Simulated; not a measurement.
# Rh2Ge with two functionals, strain tensor (xx, yy, zz, yz, xz, xy) = (+1.22, −1.74, −2.23, −0.71, −1.73, −1.15) %

The parent structure is Rh2Ge (space group Pnma, No. 62; a = 5.515 Å, b = 4.052 Å, c = 7.653 Å). Axes: x, y, z lie along a, b, c of the conventional cell.

(Cell as relaxed with PBE.)

Levels (PAW, earlier PAW set): PBE (420 eV, spin-orbit coupling left out); r2SCAN (500 eV, no spin-orbit coupling).

Each level relaxes its own structure.

```tsv
base	PBE	r2SCAN
volume per atom	14.25 Å³	13.91 Å³
band gap	zero	zero
```

Perturbation: strain tensor (xx, yy, zz, yz, xz, xy) = (+1.22, −1.74, −2.23, −0.71, −1.73, −1.15) %; the atoms relax in the strained cell.

| quantity | PBE | r2SCAN |
|---|---|---|
| pressure (mean of the normal stresses, compression positive) | 7.5 GPa | 8.3 GPa |
| band gap | zero | zero |
| energy relative to the base (free energy F) | +21 meV/atom | +22 meV/atom |

PBE's pressure lies 0.8 GPa below r2SCAN's; PBE's energy relative to the base lies 1.2 meV/atom below r2SCAN's; the two agree on the band gap. Neither level is exact; r2SCAN is the comparison here, not a measurement.

Without a gap, meshes like the base's 7×9×5 leave anisotropic stresses uncertain by several tenths of a GPa, and small strain energies with them. No phonon test of stability was made. All final runs are without spin polarisation.
